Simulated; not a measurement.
```xyz
7
Lattice="3.7709 0.0000 0.0000 -1.8855 3.2657 0.0000 0.0000 0.0000 28.8000" Properties=species:S:1:pos:R:3 pbc="T T T"
Se     1.8855     1.0886     9.0586
Ga     0.0000     2.1771    10.2393
Ga     0.0000     2.1771    12.6840
Se     1.8855     1.0886    13.8615
S      0.0000     2.1771    16.8700
Zr     0.0000     0.0000    18.2690
S      1.8855     1.0886    19.6676
```

Values marked by level come from PBE+D3(BJ) (plane waves to 420 eV, PAW); PBE+D3(BJ) with spin-orbit coupling (plane waves to 420 eV, PAW); HSE06 (plane waves to 420 eV, PAW). Geometries and values that name no level are of the first. Values not marked SOC have no spin–orbit coupling; PBE gaps are too small against experiment. Its k-point mesh 9×9×1, Fermi–Dirac width 0.01 eV. HSE06 ran on meshes of its own (9×9×1); its edges and gaps are taken over the mesh and over extra points off it, mostly where PBE has its edges. A dipole correction is on.

**Question.** Name the layers and their stacking, and give its binding, gap and band alignment.

**Answer.** ZrS2 (1×1) on GaSe (1×1), started at antiparallel, no shift (ZrS2 octahedral (1T); facing atoms over hollows or bridges; layers strained to one cell).
The step of the vacuum level across the stack (top less bottom) is +0.05 eV. The in-plane strain of ZrS2 against the same sheet relaxed alone is +3.3 % and the interaction energy of the frozen layers is -20.4 meV/Å². The interaction energy without the D3 term at this geometry comes out as +3.4 meV/Å² and the PBE gap over the mesh and listed points off it comes out as 0.58 eV, indirect (lowest direct gap 0.88 eV). The valence and conduction edges under the vacuum level of the lower face comes out as 5.69 and 5.11 eV and the HSE06 gap at the same geometry comes out as 1.26 eV. The PBE+SOC gap at the same geometry is 0.55 eV, the valence and conduction offsets, upper less lower, from the shift of the potential inside the sheets is -0.71 and -1.29 eV and the pair of offsets from the separate layers' vacuum levels is -0.78 and -1.35 eV. The alignment is type II (staggered).
